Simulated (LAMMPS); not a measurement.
Size series of Si (diamond structure), shape wire, axis or normal [110]: energies at 0 K of the shapes as cut and relaxed, without annealing.

Computed with classical MD, pair style tersoff, file SiC_Erhart-Albe.tersoff; code LAMMPS.

```csv
atoms,energy above bulk
136,-
472,0.338 eV/atom
1048,0.229 eV/atom
```

Caution (row 472): the potential energy dips on heating as the particle rearranges, so no melting point is read from it.
